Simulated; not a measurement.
Cells marked so need not be the phases stable at ambient conditions, and some may be hypothetical.

No gap correction and no spin-orbit coupling; mid-gap values are interpolated between computed energies.

A. Ba₂ZnMoO₆ (Fm-3m, not sure to be the ambient phase, 10 atoms a cell, 14.0 Å³ an atom, -9 GPa at this level), along the normal of (111)
B. BaZr(BO₃)₂ (R-3c, not sure to be the ambient phase, 20 atoms a cell, 13.7 Å³ an atom, -5 GPa at this level), along the normal of (101)
C. Li₂ZrTeO₆ (R3, not sure to be the ambient phase, 10 atoms a cell, 11.2 Å³ an atom, -6 GPa at this level), along the normal of (100)
D. Al$_{5}$C$_{3}$N (P6_3mc, not sure to be the ambient phase, 18 atoms a cell, 11.5 Å³ an atom, -3 GPa at this level), along the normal of (100)

Put the candidates in order of mid-gap decay constant of the slowest evanescent state, lowest first, for PBEsol.

D (0.14 1/Å), A (0.33 1/Å), C (0.37 1/Å), B (0.41 1/Å)
